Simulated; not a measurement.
Subject: the energy of configuration A over configuration B. The value is E(A) − E(B).

Cell A: a slab of SiC (4H, P6₃mc) cut along (0001), 80 atoms, oblique cell of 10.72 × 5.36 Å (49.7 Å²), symmetry P31m within 0.02 Å, 16.2 Å thick under 16 Å of vacuum, in-plane vectors held at the crystal's; planes from bottom to top: H6 | C6 | Si6 | C6 | Si6 | C6 | Si6 | C6 | Si6 | C6 | Si6 | C6 | Si6 | Si2, its two faces unlike (dipole correction applied); added, foreign or displaced atoms, above the top plane and below the bottom plane: six times H bound to 1 C at 1.11 Å; two times Si bound to 3 Si at 2.45 Å; spin state with PBE: parallel moments, net moment 2.0 μB a cell, k-point mesh 3×5×1.
```yaml
crystal:
  lattice:
    - [10.71835, 0.00000, 0.00000]
    - [-2.67959, 4.64118, 0.00000]
    - [0.00000, 0.00000, 32.05531]
  atoms:
    - { symbol: Si, position: [0.15857, 0.31716, 0.69905] }
    - { symbol: C, position: [0.00000, 0.00001, 0.67310] }
    - { symbol: Si, position: [0.00000, 0.00002, 0.61640] }
    - { symbol: C, position: [0.16879, 0.00001, 0.59973] }
    - { symbol: Si, position: [0.16808, 0.99998, 0.54040] }
    - { symbol: C, position: [0.00000, 0.99999, 0.52102] }
    - { symbol: Si, position: [0.00000, 0.99998, 0.46161] }
    - { symbol: C, position: [0.16648, 0.33296, 0.44168] }
    - { symbol: Si, position: [0.16653, 0.33306, 0.38237] }
    - { symbol: C, position: [0.99999, 0.99998, 0.36240] }
    - { symbol: Si, position: [0.00000, 0.00001, 0.30331] }
    - { symbol: C, position: [0.16671, 0.00000, 0.28474] }
    - { symbol: Si, position: [0.34142, 0.00001, 0.69905] }
    - { symbol: C, position: [0.16666, 0.66667, 0.68178] }
    - { symbol: Si, position: [0.16667, 0.66669, 0.62079] }
    - { symbol: C, position: [0.33122, 0.66244, 0.59973] }
    - { symbol: Si, position: [0.33193, 0.66383, 0.54040] }
    - { symbol: C, position: [0.16667, 0.66666, 0.52023] }
    - { symbol: Si, position: [0.16666, 0.66664, 0.46124] }
    - { symbol: C, position: [0.33351, 0.99998, 0.44168] }
    - { symbol: Si, position: [0.33346, 0.99999, 0.38237] }
    - { symbol: C, position: [0.16666, 0.66664, 0.36248] }
    - { symbol: Si, position: [0.16667, 0.66667, 0.30337] }
    - { symbol: C, position: [0.33330, 0.66658, 0.28474] }
    - { symbol: Si, position: [0.00000, 0.68287, 0.69905] }
    - { symbol: C, position: [0.33334, 0.33334, 0.68178] }
    - { symbol: Si, position: [0.33334, 0.33335, 0.62079] }
    - { symbol: C, position: [0.00000, 0.33758, 0.59973] }
    - { symbol: Si, position: [0.00000, 0.33614, 0.54040] }
    - { symbol: C, position: [0.33334, 0.33333, 0.52023] }
    - { symbol: Si, position: [0.33333, 0.33331, 0.46124] }
    - { symbol: C, position: [0.00000, 0.66701, 0.44168] }
    - { symbol: Si, position: [0.99999, 0.66691, 0.38237] }
    - { symbol: C, position: [0.33333, 0.33331, 0.36248] }
    - { symbol: Si, position: [0.33334, 0.33334, 0.30337] }
    - { symbol: C, position: [0.00000, 0.33341, 0.28474] }
    - { symbol: H, position: [0.16684, 0.00001, 0.25024] }
    - { symbol: H, position: [0.33318, 0.66636, 0.25024] }
    - { symbol: H, position: [0.00001, 0.33368, 0.25024] }
    - { symbol: Si, position: [0.00000, 0.00006, 0.75422] }
    - { symbol: Si, position: [0.65857, 0.31716, 0.69905] }
    - { symbol: C, position: [0.50000, 0.00001, 0.67310] }
    - { symbol: Si, position: [0.50000, 0.00002, 0.61640] }
    - { symbol: C, position: [0.66879, 0.00001, 0.59973] }
    - { symbol: Si, position: [0.66808, 0.99998, 0.54040] }
    - { symbol: C, position: [0.50000, 0.99999, 0.52102] }
    - { symbol: Si, position: [0.50000, 0.99998, 0.46161] }
    - { symbol: C, position: [0.66648, 0.33296, 0.44168] }
    - { symbol: Si, position: [0.66653, 0.33306, 0.38237] }
    - { symbol: C, position: [0.49999, 0.99998, 0.36240] }
    - { symbol: Si, position: [0.50000, 0.00001, 0.30331] }
    - { symbol: C, position: [0.66671, 0.00000, 0.28474] }
    - { symbol: Si, position: [0.84142, 0.00001, 0.69905] }
    - { symbol: C, position: [0.66666, 0.66667, 0.68178] }
    - { symbol: Si, position: [0.66667, 0.66669, 0.62079] }
    - { symbol: C, position: [0.83122, 0.66244, 0.59973] }
    - { symbol: Si, position: [0.83193, 0.66383, 0.54040] }
    - { symbol: C, position: [0.66667, 0.66666, 0.52023] }
    - { symbol: Si, position: [0.66666, 0.66664, 0.46124] }
    - { symbol: C, position: [0.83351, 0.99998, 0.44168] }
    - { symbol: Si, position: [0.83346, 0.99999, 0.38237] }
    - { symbol: C, position: [0.66666, 0.66664, 0.36248] }
    - { symbol: Si, position: [0.66667, 0.66667, 0.30337] }
    - { symbol: C, position: [0.83330, 0.66658, 0.28474] }
    - { symbol: Si, position: [0.50000, 0.68287, 0.69905] }
    - { symbol: C, position: [0.83334, 0.33334, 0.68178] }
    - { symbol: Si, position: [0.83334, 0.33335, 0.62079] }
    - { symbol: C, position: [0.50000, 0.33758, 0.59973] }
    - { symbol: Si, position: [0.50000, 0.33614, 0.54040] }
    - { symbol: C, position: [0.83334, 0.33333, 0.52023] }
    - { symbol: Si, position: [0.83333, 0.33331, 0.46124] }
    - { symbol: C, position: [0.50000, 0.66701, 0.44168] }
    - { symbol: Si, position: [0.49999, 0.66691, 0.38237] }
    - { symbol: C, position: [0.83333, 0.33331, 0.36248] }
    - { symbol: Si, position: [0.83334, 0.33334, 0.30337] }
    - { symbol: C, position: [0.50000, 0.33341, 0.28474] }
    - { symbol: H, position: [0.66684, 0.00001, 0.25024] }
    - { symbol: H, position: [0.83318, 0.66636, 0.25024] }
    - { symbol: H, position: [0.50001, 0.33368, 0.25024] }
    - { symbol: Si, position: [0.50000, 0.00006, 0.75422] }
```

Cell B: a slab of SiC (4H, P6₃mc) cut along (0001), 80 atoms, oblique cell of 10.72 × 5.36 Å (49.7 Å²), symmetry P31m within 0.02 Å, 16.2 Å thick under 16 Å of vacuum, in-plane vectors held at the crystal's; planes from bottom to top: H6 | C6 | Si6 | C6 | Si6 | C6 | Si6 | C6 | Si6 | C6 | Si6 | C6 | Si6 | Si2, its two faces unlike (dipole correction applied); added, foreign or displaced atoms, above the top plane and below the bottom plane: six times H bound to 1 C at 1.11 Å; two times Si bound to 3 Si at 2.45 Å; spin state with PBE: moments up on 1 and down on 1 atoms, net moment 0.0 μB a cell, k-point mesh 3×5×1.
```
CELL_PARAMETERS angstrom
     10.71835     0.00000     0.00000
     -2.67959     4.64118     0.00000
      0.00000     0.00000    32.05531
ATOMIC_POSITIONS crystal
  Si 0.15859 0.31709 0.69901
  C  0.99999 0.99985 0.67307
  Si 0.00000 0.00004 0.61638
  C  0.16879 0.00000 0.59973
  Si 0.16807 0.00001 0.54040
  C  0.00001 0.00004 0.52103
  Si 0.00000 0.00001 0.46162
  C  0.16648 0.33298 0.44169
  Si 0.16653 0.33308 0.38238
  C  0.99999 0.00000 0.36240
  Si 0.00000 0.00003 0.30332
  C  0.16672 0.00002 0.28475
  Si 0.34140 0.99991 0.69901
  C  0.16669 0.66661 0.68178
  Si 0.16668 0.66671 0.62080
  C  0.33122 0.66244 0.59973
  Si 0.33194 0.66389 0.54040
  C  0.16668 0.66670 0.52024
  Si 0.16667 0.66667 0.46125
  C  0.33351 0.00001 0.44169
  Si 0.33346 0.00001 0.38238
  C  0.16666 0.66667 0.36249
  Si 0.16667 0.66670 0.30338
  C  0.33330 0.66660 0.28475
  Si 0.99999 0.68268 0.69903
  C  0.33331 0.33324 0.68178
  Si 0.33332 0.33335 0.62080
  C  0.00000 0.33761 0.59974
  Si 0.00001 0.33617 0.54041
  C  0.33334 0.33336 0.52024
  Si 0.33333 0.33333 0.46125
  C  0.00000 0.66704 0.44169
  Si 0.99999 0.66694 0.38238
  C  0.33333 0.33333 0.36249
  Si 0.33334 0.33337 0.30338
  C  0.00001 0.33344 0.28475
  H  0.16684 0.00005 0.25025
  H  0.33318 0.66639 0.25025
  H  0.00001 0.33370 0.25025
  Si 0.99999 0.99997 0.75417
  Si 0.65859 0.31709 0.69901
  C  0.49999 0.99985 0.67307
  Si 0.50000 0.00004 0.61638
  C  0.66879 0.00000 0.59973
  Si 0.66807 0.00001 0.54040
  C  0.50001 0.00004 0.52103
  Si 0.50000 0.00001 0.46162
  C  0.66648 0.33298 0.44169
  Si 0.66653 0.33308 0.38238
  C  0.49999 0.00000 0.36240
  Si 0.50000 0.00003 0.30332
  C  0.66672 0.00002 0.28475
  Si 0.84140 0.99991 0.69901
  C  0.66669 0.66661 0.68178
  Si 0.66668 0.66671 0.62080
  C  0.83122 0.66244 0.59973
  Si 0.83194 0.66389 0.54040
  C  0.66668 0.66670 0.52024
  Si 0.66667 0.66667 0.46125
  C  0.83351 0.00001 0.44169
  Si 0.83346 0.00001 0.38238
  C  0.66666 0.66667 0.36249
  Si 0.66667 0.66670 0.30338
  C  0.83330 0.66660 0.28475
  Si 0.49999 0.68268 0.69903
  C  0.83331 0.33324 0.68178
  Si 0.83332 0.33335 0.62080
  C  0.50000 0.33761 0.59974
  Si 0.50001 0.33617 0.54041
  C  0.83334 0.33336 0.52024
  Si 0.83333 0.33333 0.46125
  C  0.50000 0.66704 0.44169
  Si 0.49999 0.66694 0.38238
  C  0.83333 0.33333 0.36249
  Si 0.83334 0.33337 0.30338
  C  0.50001 0.33344 0.28475
  H  0.66684 0.00005 0.25025
  H  0.83318 0.66639 0.25025
  H  0.50001 0.33370 0.25025
  Si 0.49999 0.99997 0.75417
```

All numbers come from an electronic-structure code, plane waves with PAW, the program's default PAW set, cutoff 420 eV, 500 eV for r2SCAN. The structures are at rest with PBE, within the held lattices; other levels are single points on them. HSE06 runs on coarser k-point meshes, mended by the PBE difference between the two meshes. Neutral cells; Fermi-Dirac smearing of at most 0.05 eV in the solids, energies taken to zero width. The lattices are those relaxed with PBE, so at other levels the solids can be strained, which adds to the spread. Larger cells are relaxed from a start prepared with the learned potential CHGNet, on a coarser mesh till forces fall under 0.03 eV/Å, which some starts already meet. A dispersion term (D3(BJ), or D4 for r2SCAN) was computed beside these levels and is taken off wherever the name lacks it. Nuclei at rest; no vibrational terms. The structures are the rest points that the relaxations reached, not proven lowest. Spin states are those reached from the starting moments, not proven ground states. Values are for these cell sizes. Cell A has symmetry P31m within 0.02 Å and got no random move, so less symmetric positions, which may lie lower, weren't tried. Cell B has symmetry P31m within 0.02 Å and got no random move, so less symmetric positions, which may lie lower, weren't tried.

Estimate the value that HSE06 returns for this input.

0.01 eV for A less B, too close to call.

List the value at the remaining levels and say how far they part.


| Level | value (eV) | less HSE06 |
|---|---|---|
| PBE | 0.02 | 0.01 |
| r2SCAN | 0.01 | 0.00 |

The levels shown span only 0.01 eV, too little to tell them apart.
